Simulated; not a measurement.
Given:

Host crystal: beta Ga2O3, with a band gap (PBE, scalar-relativistic without spin-orbit coupling).

End structure of Li on the 1x1 (100) surface of beta Ga2O3 (cut with top plane Ga + 2 O), one in a 1x1 cell, started at the site 'hollow Ga over Ga at depth 9.3 Å':

```
CELL_PARAMETERS angstrom
      3.08342     0.00000     0.00000
      0.00000     5.87726     0.00000
      0.00000     0.00000    29.50000
ATOMIC_POSITIONS crystal
  O  0.50000 0.71473 0.32740
  O  0.50000 0.28361 0.32800
  Ga 0.00000 0.49961 0.33711
  Ga 0.50000 0.99844 0.35756
  O  0.00000 0.99641 0.39383
  O  0.00000 0.50340 0.40229
  Ga 0.50000 0.49755 0.43713
  Ga 0.00000 0.01015 0.46104
  O  0.50000 0.21809 0.46594
  O  0.50000 0.77578 0.46860
  O  0.00000 0.97607 0.53227
  O  0.00000 0.52956 0.53594
  Ga 0.50000 0.73958 0.53753
  Ga 0.00000 0.25045 0.56525
  O  0.50000 0.24394 0.60214
  O  0.50000 0.75903 0.60503
  Ga 0.00000 0.75480 0.64012
  Ga 0.50000 0.27633 0.66775
  O  0.00000 0.48104 0.67563
  O  0.00000 0.99767 0.68429
  Li 0.50000 0.90136 0.71796
```

Slab: 21 atoms, 10.2 Å thick at the start under the adsorbate (thin: gaps and levels are the slab's own); k 6x4x1, smearing 0.01 eV, dipole-corrected; 10 atoms held, the rest relaxed; symmetry of the start imposed; spin-polarised, ending with about 0.1 μB a cell, a value that depends on the mesh; orders that need a larger cell were not tried, no spin-orbit, no U, no dispersion correction. The slab shows no gap over 0.04 eV on its mesh. At the end it is bonded to 3 Ga + 2 O. In PBE it is, or lies within 0.03 eV of, the lowest of the starts that converged.

A negative adsorption energy means that the adsorbate is more stable on the surface than in its reference.

Question: What adsorption energy against an atom of bcc Li does PBE give?

Answer: -0.13 eV

Question: Predict the change of the step from the bottom to the top vacuum level, against the clean slab from PBE.

Answer: -2.46 eV
